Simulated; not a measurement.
SrCl2, response to strain

Consider SrCl₂ in the fluorite structure (space group Fm-3m, No. 225; a = 7.041 Å). Axes: x, y, z lie along the cube axes.

Strains are applied to the cell and any free atomic positions relax; under biaxial strain the out-of-plane vector relaxes too.

Computed with PBE, without spin-orbit coupling.

```tsv
biaxial strain, plane normal [001], relaxed out of plane (%)	band gap (eV)
0	5.24
0.5	5.18
1	?
1.5	5.05
2	4.99
2.5	4.92
3	4.85
```

Problem. Fit E_g = E₀ + Dε (ε in %) to the rows shown and predict the withheld row.

Solution. Least squares on the printed values gives E₀ = 5.24 eV, D = -130 meV per % of strain (largest residual 0.01 eV); this predicts 5.11 eV, and the run gives 5.11 eV, in agreement.

Whether these cells are dynamically stable was not tested.
